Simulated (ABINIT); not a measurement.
Convergence study of the plane-wave cutoff for ZrC (I4mm, 2 atoms in the cell)

```
CELL_PARAMETERS angstrom
      0.00000     2.35705     2.35705
      2.35705     0.00000     2.35705
      2.35705     2.35705     0.00000
ATOMIC_POSITIONS crystal
  Zr 0.01061 0.01061 0.98939
  C  0.50000 0.50000 0.50000
```

Computed with PBE, PAW (JTH v2.0 PBE PAW) (plane waves; ABINIT).

Base settings: pseudos = [Zr.GGA_PBE-JTH.xml, C.GGA_PBE-JTH.xml]; ecut = 21 Ha; pawecutdg = 42 Ha; pawxcdev = 0; occopt = 3; tsmear = 0.00367493 Ha; ngkpt = 4 4 4; nshiftk = 1; shiftk = 0 0 0; potentials = JTH v2.0 PBE PAW.

Moved along: pawecutdg.

The second cell is the first with its lattice scaled by 0.98.

The mesh stays at the base's, so the ladder's end is converged at best in this setting alone.

Only quantities that move along the ladder and can be compared are tabulated.

The count of work is k-points × plane waves × bands × iterations; it is no time. 

The starting cell has typed, rounded lattice constants, without a prior relaxation at this level. Its lattice was rescaled by up to half a per cent. One atom was moved a little off its site on purpose. Without a gap this mesh is coarse (it stands for a supercell whose shortest vector is 13 Å).

Steps (ecut): 7.3 Ha; 8.4 Ha; 9.5 Ha; 10 Ha; 12 Ha; 13 Ha; 15 Ha; 17 Ha; 19 Ha; 21 Ha; 23 Ha; 25 Ha; 28 Ha; 32 Ha; 37 Ha; 42 Ha; 50 Ha.

Q: What is the coarsest ecut that holds the forces within 0.01 eV/Å of the last step, with all finer ones?

A: 10 Ha, at 0.084 of the last step's count of work; the step before is off by 0.021 eV/Å.

Q: What is the coarsest ecut that holds the free energy within 1 meV/atom of the last step, with all finer ones?

A: 32 Ha; the step before is off by 2.2 meV/atom.

Q: What is the coarsest ecut that holds the energy of the compressed cell less the first within 0.5 meV/atom of the last step, with all finer ones?

A: 21 Ha, at 0.28 of the last step's count of work; the step before is off by 0.74 meV/atom.

```csv
ecut,free energy less the last step's (meV/atom),energy of the compressed cell less the first (meV/atom),pressure (GPa),largest difference of a force vector from the last step's (eV/Å),count of work / last
7.3 Ha,1042.51,112.42,-36.75,0.055,0.054
8.4 Ha,590.14,56.35,-19.90,0.029,0.070
9.5 Ha,372.44,32.95,-13.35,0.021,0.084
10 Ha,307.34,20.05,-11.83,0.008,0.084
12 Ha,114.52,27.83,-6.71,0.007,0.11
13 Ha,59.20,33.89,-4.38,0.005,0.13
15 Ha,22.30,28.57,-2.08,0.002,0.17
17 Ha,12.90,28.98,-1.28,0.001,0.19
19 Ha,9.88,29.18,-1.21,0.000,0.22
21 Ha,7.25,28.89,-1.28,0.000,0.28
23 Ha,4.66,28.63,-1.25,0.001,0.32
25 Ha,3.31,28.58,-1.20,0.001,0.36
28 Ha,2.19,28.49,-1.20,0.000,0.43
32 Ha,0.84,28.45,-1.19,0.000,0.51
37 Ha,0.27,28.48,-1.11,0.000,0.64
42 Ha,0.45,28.46,-1.12,0.000,0.77
50 Ha,0.00,28.44,-1.14,0.000,1.0
```

The energy difference between the two cells stays within 1 meV/atom of the last step's from 15 Ha on, the total only from 32 Ha on: much of the error is common to both cells and cancels.

At the lowest cutoff the pressure lies 35.6 GPa under the last step's, the usual sign of Pulay stress in an incomplete plane-wave basis.
